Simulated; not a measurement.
Effective masses and thermopower of CdSe under load (space group Imm2)

Input:

```
CdSe
1.0
    0.06967     3.11755     2.92532
    3.11755     0.06967     2.92532
    3.18722     3.18722     0.00000
Cd Se
1 1
Direct
  0.99516   0.99516   0.00484
  0.75484   0.75484   0.74516
```

Calculation: PBEsol with spin-orbit coupling, rigid bands (plane waves, PAW). Condition of this run: uniaxial stress along [110] of -2 GPa (compression positive) (the target of the relaxation). Geometry: cell and atoms relaxed with PBEsol, then loaded as said.

```json
{
 "band_gap": "0.26 eV",
 "hole conductivity mass (300 K, p-type 1e18 cm⁻³)": "0.62 (x), 0.62 (y), 0.34 (z) mₑ",
 "effective density of states N_v (300 K)": "7.5e18 cm⁻³",
 "density_of_states_mass_holes": "0.45 mₑ",
 "Seebeck coefficient, p-type 1e19 cm⁻³, 300 K": "236 μV/K"
}
```

x, y and z are the cubic axes of the zincblende parent. Under a load along [110] the principal axes in the plane are [110] and [1-10], along which the hole masses differ, though those along x and y are equal by symmetry.

Rigid bands; masses and Seebeck coefficients take one relaxation time τ for all states and one kind of carrier; polarons and phonon drag are left out.
